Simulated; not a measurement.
## BaH₂: biaxial strain +2.96 %, plane normal [001]

Base system: BaH2 (space group P-3m1, No. 164; a = 4.089 Å, c = 3.502 Å). Axes: x lies along a and z along c of the hexagonal cell.

One thing is altered: tensile biaxial strain of 2.96 % in the plane normal to [001], as in epitaxy on a mismatched substrate; the out-of-plane cell vector and the atoms relax.

All numbers come from Kohn–Sham DFT with the r2SCAN+rVV10 functional, run with PAW and 500 eV plane waves, no spin-orbit coupling. k-mesh 9×9×9 (Γ-centred); smearing 0.05 eV (Fermi–Dirac).

```tsv
quantity	base	changed	shift
volume per atom	16.90 Å³	18.53 Å³	+1.63 Å³
energy relative to the base (free energy F)	0 meV/atom	+6.7 meV/atom	+6.7 meV/atom
pressure	0.00 GPa	-1.30 GPa	-1.30 GPa
band gap	1.15 eV	1.39 eV	+0.23 eV
gap character	direct at Γ	direct at Γ	–
electron mass (principal values)	0.30, 1.5, 1.5 mₑ	0.30, 1.7, 1.7 mₑ	–
hole mass (principal values)	0.22, 0.22, 2.2 mₑ	0.26, 0.26, 1.4 mₑ	–
out-of-plane strain	–	+3.44 %	–
ratio −ε⊥/ε∥	–	-1.16	–
mean in-plane stress (compression positive)	–	-2.0 GPa	–
```

Masses are band curvatures over ±0.01 Å⁻¹ around the edge. One number stands for values within 4 % of each other. No symmetry-breaking start was tried, so stability is untested. The base is a generated model structure; BaH2 need not exist in this form.
